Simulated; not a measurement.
Starting structure for the (100) surface of germanium, 1 pair of surface atoms bonded, Si on one of 2 surface atoms, no caps (bottom of the slab: built like the top, H on every dangling bond, free).

```
CELL_PARAMETERS angstrom
      8.14587     0.00000     0.00000
      0.00000     4.07294     0.00000
      0.00000     0.00000    31.00000
ATOMIC_POSITIONS crystal
  Ge 0.34679 0.00000 0.31047
  Ge 0.65321 0.00000 0.31047
  Ge 0.25000 0.50000 0.35692
  Ge 0.75000 0.50000 0.35692
  Ge 0.50000 0.50000 0.40337
  Ge 0.00000 0.50000 0.40337
  Ge 0.50000 0.00000 0.44982
  Ge 0.00000 0.00000 0.44982
  Ge 0.75000 0.00000 0.49627
  Ge 0.25000 0.00000 0.49627
  Ge 0.75000 0.50000 0.54272
  Ge 0.25000 0.50000 0.54272
  Ge 0.00000 0.50000 0.58918
  Ge 0.50000 0.50000 0.58918
  Ge 0.00000 0.00000 0.63563
  Ge 0.50000 0.00000 0.63563
  Ge 0.25000 0.00000 0.68208
  Ge 0.75000 0.00000 0.68208
  Si 0.34679 0.50000 0.73821
  Ge 0.65321 0.50000 0.71885
  H  0.29356 0.00000 0.26179
  H  0.70644 0.00000 0.26179
```

Calculation: PBE (plane waves to 420 eV, PAW).

Set-up: 22 atoms, 14.8 Å thick at the start with caps and adatoms; mesh 4x7x1; 0.025 eV smearing; dipole correction on; 4 atoms held, the rest relaxed; held to the start's symmetry, so lower structures may exist; no spin, no spin-orbit, no U. Held atoms (counted from 1): 9, 10, 11, 12.

### Question
Which atoms move most when this structure relaxes, how far, and what energy is gained?

### Answer
the energy falls by 1.11 eV. In PBE it lies 0.14 eV a 1x1 cell over the lowest computed structure of the same composition (1 pair of surface atoms bonded, Si on one of 2 atoms under the surface, no caps). Moves over a fifth of the largest (Å, atoms counted from 1):

```tsv
atom	Δx	Δy	Δz
Ge20	-0.48	0.00	-0.34
Si19	-0.27	0.00	-0.23
H22	0.11	0.00	0.22
H21	-0.11	0.00	0.21
Ge1	-0.02	0.00	0.17
Ge2	0.01	0.00	0.17
Ge17	0.10	0.00	0.12
Ge16	-0.08	0.00	-0.11
Ge15	0.04	0.00	0.13
Ge5	0.00	0.00	0.12
```

Path of the relaxation:

| step | E − E_final (eV) | largest force component (eV/Å) |
|---|---|---|
| 1 | 1.109 | 1.117 |
| 2 | 0.269 | 0.729 |
| 3 | 0.082 | 0.349 |
| 4 | 0.010 | 0.194 |
| 5 | 0.001 | 0.045 |
| 6 | 0.001 | 0.047 |
| 7 | 0.000 | 0.009 |
